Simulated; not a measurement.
Start from TaS2 in the CdI2 type structure (space group P-3m1, No. 164; layered, stacked along the Cartesian z axis).

```xyz
3
Lattice="3.3664 0.0000 0.0000 -1.6832 2.9154 0.0000 0.0000 0.0000 5.9543" Properties=species:S:1:pos:R:3 pbc="T T T"
Ta     0.0000     0.0000     0.0000
S      0.0000     1.9436     1.5190
S      1.6832     0.9718     4.4353
```

Calculations: r2SCAN+rVV10, no spin-orbit coupling.

One change was made to it. Results:

The c/a ratio drops by 0.117 to 1.652; the shortest interatomic distance falls by 0.112 Å, from 2.467 Å to 2.355 Å.

**Question.** Name the change that was made.
A) pressure −1 GPa
B) pressure 15 GPa
C) pressure 3 GPa
D) pressure 50 GPa

**Answer.** D, pressure 50 GPa. For comparison, the shortest interatomic distance in the other runs: pressure 3 GPa gives 2.455 Å; pressure −1 GPa gives 2.471 Å; pressure 15 GPa gives 2.420 Å.

Load acts through the strain it causes; cell and atoms are relaxed under it. Whether these cells are dynamically stable was not tested. Competing high-pressure phases were not computed. The final runs are not spin-polarised. An odd electron count without spin: TaS2.
